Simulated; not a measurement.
**A computed series for ZnS: response to strain**

The parent structure is ZnS in the wurtzite structure (space group P6_3mc, No. 186).

```
CELL_PARAMETERS angstrom
      3.84528     0.00000     0.00000
     -1.92264     3.33011     0.00000
      0.00000     0.00000     6.30521
ATOMIC_POSITIONS crystal
  Zn 0.33333 0.66667 0.00023
  Zn 0.66667 0.33333 0.50023
  S  0.33333 0.66667 0.37477
  S  0.66667 0.33333 0.87477
```

Cartesian axes are those of the cell as printed.

Strains are applied to the cell and any free atomic positions relax.

Calculations: PBE (PAW; 420 eV plane waves; without spin-orbit coupling).

Candidates:
(a) uniaxial strain ε_xx = −1.20 %
(b) uniaxial strain ε_xx = −2.40 %
(c) uniaxial strain ε_xx = −0.60 %
(d) uniaxial strain ε_xx = −1.80 %
(e) uniaxial strain ε_xx = −3.00 %

Notes on the quantities. energy relative to the base: free energy F.

**Question.** Order them by energy relative to the base, highest first.

**Answer.** (e) uniaxial strain ε_xx = −3.00 % (+6.8 meV/atom), (b) uniaxial strain ε_xx = −2.40 % (+4.3 meV/atom), (d) uniaxial strain ε_xx = −1.80 % (+2.4 meV/atom), (a) uniaxial strain ε_xx = −1.20 % (+1.1 meV/atom), (c) uniaxial strain ε_xx = −0.60 % (+0.3 meV/atom)

Stability against distortions was not tested.
